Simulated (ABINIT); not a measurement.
A user runs ABINIT on As₂Pt (Pa-3, 12 atoms in the cell) and asks whether the run is sound. The aim is a self-consistent single point with DFT, PBE, plane waves, PAW (JTH v2.0 PBE PAW).

Cell that was meant: a = 6.0084 Å, b = 6.0084 Å, c = 6.0084 Å, α = 90.00°, β = 90.00°, γ = 90.00°.

Part of the input:

```
         1.0000000000    0.0000000000    0.0000000000
         0.0000000000    1.0000000000    0.0000000000
         0.0000000000    0.0000000000    1.0000000000
natom 11
ntypat 2
znucl 33 78
typat 1 1 1 1 1 1 1 1 2 2 2 2
```

Output (repeated stretches shortened):

```
 Symmetries : space group R-3 (#148); Bravais hR (rhombohedral)

 -outvars: echo values of preprocessed input variables --------
   [... lines left out ...]

 Coarse grid specifications (used for wave-functions):

 getcut: wavevector=  0.0000  0.0000  0.0000  ngfft=  48  48  48
         ecut(hartree)=     21.000   => boxcut(ratio)=   2.04933

 Fine grid specifications (used for densities):

 getcut: wavevector=  0.0000  0.0000  0.0000  ngfft=  72  72  72
         ecut(hartree)=     42.000   => boxcut(ratio)=   2.17365

   4.24737341E+04                                ecore*ucvol(ha*bohr**3)

_setup2: Arith. and geom. avg. npw (full set) are    6728.407    6728.396
--- !BeginCycle
solver: {iscf: 17, nstep: 80, nline: 4, wfoptalg: 10, }
tolerances: {tolvrs: 1.00E-11, }
...

     iter   Etot(hartree)      deltaE(h)  residm     nres2
 ETOT  1  -980.81148351763    -9.808E+02 5.566E+01 5.565E+01
 ETOT  2  -992.44930494249    -1.164E+01 2.016E-02 5.836E+01
 ETOT  3  -992.07090876138     3.784E-01 1.414E-02 7.855E+00
 ETOT  4  -992.12040961709    -4.950E-02 4.108E-03 3.639E+00
 ETOT  5  -992.11589809377     4.512E-03 4.439E-03 2.496E+00
   [... 14 lines left out ...]
 ETOT 20  -992.10612301925     4.081E-11 9.322E-07 5.921E-09
 ETOT 21  -992.10612301924     1.239E-11 6.641E-07 2.720E-10
 ETOT 22  -992.10612301924     2.956E-12 2.662E-07 7.375E-11
 ETOT 23  -992.10612301924    -7.049E-12 1.933E-07 3.782E-13
 At SCF step   23       nres2   =  3.78E-13 < tolvrs=  1.00E-11 =>converged.

 Cartesian components of stress tensor (hartree/bohr^3)
  sigma(1 1)= -1.11435177E-04  sigma(3 2)=  3.02708064E-06
  sigma(2 2)= -1.11435177E-04  sigma(3 1)= -3.02708064E-06
  sigma(3 3)= -1.11435177E-04  sigma(2 1)=  3.02708064E-06

 ----iterations are completed or convergence reached----

 reduced coordinates (array xred) for   11 atoms
       0.384090000000      0.384090000000      0.384090000000
       0.615910000000      0.615910000000      0.615910000000
       0.115910000000      0.615910000000      0.884090000000
       0.884090000000      0.384090000000      0.115910000000
       0.884090000000      0.115910000000      0.615910000000
   [... lines left out ...]
 Fermi (or HOMO) energy (hartree) =   0.24086   Average Vxc (hartree)=  -0.38073
 Fermi (or HOMO) energy (eV) =   6.55410   Average Vxc (eV)= -10.36024
   [... lines left out ...]
total_energy        : -9.92106123306061E+02
total_energy_eV     : -2.69965805511377E+04
...

-Cartesian components of stress tensor (GPa)         [Pressure=  3.2785E+00 GPa]
- sigma(1 1)= -3.27853555E+00  sigma(3 2)=  8.90597722E-02
- sigma(2 2)= -3.27853555E+00  sigma(3 1)= -8.90597722E-02
- sigma(3 3)= -3.27853555E+00  sigma(2 1)=  8.90597722E-02

 Calculation completed.
```

Problem. Is this run sound? If not, what is wrong?

Solution. The run is not sound. The fault is an atom count that does not match the list of atoms. The program trusts the stated count: too many runs off the end of the list, too few can drop atoms without a word. To fix it, make the count match the list. The run converged in 23 iterations without an error; against the sound input the pressure goes from 3.97 to 3.28 GPa and the largest force goes from 0.093 to 0.527 eV/Å.

The sound input it was made from differs as follows (other fixes are possible):
```diff
-natom 11
+natom 12
```

With that input, the run converged in 25 iterations: free energy E − TS -27735.64 eV; Fermi level (on the code's own zero) 7.82 eV; pressure 3.97 GPa; largest force (vector length) 0.093 eV/Å (DFT, PBE, plane waves, PAW (JTH v2.0 PBE PAW)).

On the sound input: the starting cell comes from a database of computed structures (which also holds hypothetical and non-ambient phases and stackings), without a prior relaxation at this level. Spin polarisation is off. With a pressure of about 4 GPa the cell is away from its equilibrium volume at this level. The k-mesh is 3 × 3 × 3 (it stands for a supercell whose shortest vector is 18 Å), which would be coarse for a metal; PtAs₂ is a narrow-gap semiconductor.
